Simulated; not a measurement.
# TlBr: response to strain

The reference is TlBr in the CsCl type structure (space group Pm-3m, No. 221; a = 4.053 Å). Axes: x, y, z lie along the cube axes.

Strains are applied to the cell and any free atomic positions relax; under biaxial strain the out-of-plane vector relaxes too.

All numbers come from PBE, without spin-orbit coupling.

| biaxial strain, plane normal [001], relaxed out of plane (%) | band gap (eV) |
|---|---|
| -3 | 1.69 |
| -2.5 | ? |
| -2 | 1.80 |
| -1.5 | 1.85 |
| -1 | 1.90 |
| -0.5 | 1.95 |
| 0 | 1.99 |

Q: Fit E_g = E₀ + Dε (ε in %) to the rows shown and predict the withheld row.

A: Least squares on the printed values gives E₀ = 2.00 eV, D = 101 meV per % of strain (largest residual 0.01 eV); this predicts 1.75 eV, and the run gives 1.74 eV, in agreement.

Spin-orbit coupling, missing from the scalar runs, can matter with Tl. No phonon test of stability was made.
